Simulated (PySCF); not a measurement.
PySCF 2.14.0, WB97X/def2-svp: C[SiH2]OB(O)O, 13 atoms. The geometry is a generated start, not checked to be a minimum at this level.

```json
{
  "task": "energy and gradient",
  "method": "wb97x",
  "basis": "def2-svp",
  "mol.max_memory": "7000 MB",
  "mf.init_guess": "minao (default)",
  "mf.DIIS": "CDIIS (default)",
  "mf.diis_space": "8 (default)",
  "mf.conv_tol": "1e-09 (default)",
  "mf.grids.level": "3 (default)",
  "basis functions (reference run)": "123",
  "grid points (reference run)": "158248"
}
```

```xyz
13

Si    -0.7750     0.8371     0.2157
C     -2.2125    -0.3102     0.6859
O      0.3715    -0.1663    -0.3527
B      1.7042    -0.2198    -0.5236
O      2.2958    -1.3271    -1.0539
O      2.4860     0.8299    -0.1645
H     -0.2953     1.5971     1.3727
H     -1.1355     1.7346    -0.8887
H     -2.5604    -0.8897    -0.1652
H     -1.9354    -1.0129     1.4674
H     -3.0527     0.2720     1.0505
H      1.6938    -2.0254    -1.3047
H      3.4154     0.6807    -0.3390
```
Charge 0, spin multiplicity 1.

The reference run uses exact four-centre integrals. Each setting ran once; only counts and results are compared.

Settings tried, all else as in the reference:
- density fitting
- density fitting of J alone, exact K
- density fitting, auxbasis = def2-universal-jfit
- density fitting, auxbasis = autoaux

Question: Sort the settings: which keep to the reference within 1.0 meV/atom in energy, 10 meV/Å in forces (largest component), and which don't?

Answer: Within it: density fitting, auxbasis = autoaux; density fitting; density fitting of J alone, exact K. Outside: density fitting, auxbasis = def2-universal-jfit.

```tsv
setting	energy against the reference	difference in forces (largest component)
density fitting, auxbasis = autoaux	−0.038 meV/atom	0.90 meV/Å
density fitting	−0.17 meV/atom	1.8 meV/Å
density fitting of J alone, exact K	−0.28 meV/atom	2.0 meV/Å
density fitting, auxbasis = def2-universal-jfit	+550 meV/atom	420 meV/Å
```

Total energies are compared; such shifts often cancel in part in energy differences. def2-universal-jfit is made for Coulomb alone and misses functions that exchange needs. Also tried and not ranked: density fitting, auxbasis = def2-universal-jkfit (same energy as a listed run); COSX exchange (sgx_fit, pjs) with fitted J, mf.with_df.grids_level_i = 1, mf.with_df.grids_level_f = 1 (gradient came out as NaN); COSX exchange (sgx_fit, pjs) with fitted J, mf.with_df.grids_level_i = 1, mf.with_df.grids_level_f = 2 (default) (gradient came out as NaN); COSX exchange (sgx_fit, pjs) with fitted J, mf.with_df.grids_level_i = 1, mf.with_df.grids_level_f = 3 (gradient came out as NaN); COSX exchange (sgx_fit, pjs) with fitted J, mf.with_df.grids_level_i = 1, mf.with_df.grids_level_f = 4 (gradient came out as NaN). The tolerance is a choice made for this comparison.
